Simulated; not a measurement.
System: Cl vacancy in CaCl2 (P4_2/mnm) (charge state +1). This host is the rutile-type high-temperature phase; at room temperature CaCl2 is orthorhombic (Pnnm), which was not run here. The step: one Cl atom jumps into the vacancy from a nearby Cl site; the atom moves 3.67 Å along (-0.09, 0.47, -0.47) of the unit cell; the moving atom starts with neighbours Ca at 2.74, Ca at 2.79, Ca at 2.82 Å and ends with Ca at 2.72, Ca at 2.79, Ca at 2.81; Cl at 3.52 Å. DFT values are from the program (plane-wave PAW, 420 eV unless said) in a cell of 72 host sites, spin-restricted, static, with no finite-size correction. The charge state is imposed; whether it is stable for some Fermi level was not computed. Forms of the defect that were not tried may lie lower. For the PBE band: the program found a first-order saddle point.

```csv
Level,Forward barrier (eV),Cost of the band or of the saddle's single point
"CHGNet universal potential (has no charge state), its own band",0.28,-
"PBE, the Γ point alone, band relaxed",0.45,around 60 core-minutes (rough)
"PBE, a 2×2×2 k-point mesh shifted by half a step, same geometries",0.45,around 8 core-minutes (rough)
"r2SCAN at 500 eV, the Γ point alone, same geometries",0.50,about 2.5 core-minutes (a rough figure)
```

The program is a code for electronic structure.
